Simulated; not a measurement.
Defect migration in Li2ZrO3 (C2/c): interstitial O, charge state -2. Computed with PBE, PAW (plane waves to 420 eV).

Cell of 96 host sites held at the relaxed PBE lattice; the Γ point alone; Fermi-Dirac width 0.01 eV, spin-restricted; finite-size errors left in. Energies are static. The charge state is imposed; whether it is stable for some Fermi level was not computed. Sites that were not tried may lie lower. The start lies 0.12 eV above the lowest site run (PBE).

Barriers: single points on a 2×2×2 k-point mesh shifted by half a step at the bands' geometries.

The step: a concerted move, in which O travels most. Atoms about the jump, Cartesian Å from the middle of the jump, before and after:

```
atom     x0     y0     z0     x1     y1     z1
----  -----  -----  -----  -----  -----  -----
O1     0.58  -0.03   0.67  -0.58   0.03  -0.67
Li2   -0.99  -1.07   0.49  -0.91  -1.17   0.66
Zr3   -0.52   1.83   0.53  -0.91   1.90   0.12
Li4    0.42   0.44  -2.24   0.61   0.43  -2.13
Li5    2.19   0.93   0.25   1.86   0.71   0.21
O6     1.34  -1.08  -1.42   1.58  -1.00  -1.13
O7    -0.20   1.26   2.51   0.07   0.77   1.76
O8    -1.66   0.68  -0.82  -2.48   1.35  -1.09
O9     1.08   2.31  -0.77   0.99   2.26  -0.84
O10    0.19  -2.34   1.64   0.36  -2.27   1.53
O11   -1.72  -2.29  -0.81  -1.77  -2.35  -0.73
Zr12   1.79  -2.11   0.30   2.06  -2.38   0.31
Zr13   0.85  -0.49   2.73   0.97  -0.69   2.84
Zr14  -2.42  -0.75  -2.10  -2.14  -0.52  -1.89
O15    2.77  -0.89   1.70   2.72  -0.82   1.64
Li16   0.16  -2.35  -2.15   0.63  -2.26  -2.34
O17   -0.72  -0.88  -3.33  -0.58  -0.83  -3.34
O18   -2.72  -0.92   1.70  -2.72  -0.93   1.74
```

### Question
Predict the transition state.

### Answer

| atom | x | y | z |
|---|---|---|---|
| O1 | 0.07 | 0.15 | -0.11 |
| Li2 | -0.97 | -1.16 | 0.62 |
| Zr3 | -0.69 | 1.87 | 0.35 |
| Li4 | 0.53 | 0.32 | -2.01 |
| Li5 | 1.97 | 0.79 | 0.23 |
| O6 | 1.52 | -1.20 | -1.36 |
| O7 | -0.02 | 1.00 | 2.20 |
| O8 | -2.14 | 1.02 | -0.94 |
| O9 | 1.10 | 2.41 | -0.82 |
| O10 | 0.28 | -2.24 | 1.59 |
| O11 | -1.76 | -2.26 | -0.76 |
| Zr12 | 1.96 | -2.32 | 0.29 |
| Zr13 | 0.93 | -0.63 | 2.84 |
| Zr14 | -2.35 | -0.66 | -2.01 |
| O15 | 2.65 | -0.78 | 1.60 |
| Li16 | 0.38 | -2.34 | -2.27 |
| O17 | -0.69 | -0.85 | -3.27 |
| O18 | -2.74 | -0.93 | 1.72 |
It lies 0.71 eV above the start and 0.82 eV above the end. The saddle point's order was not checked.
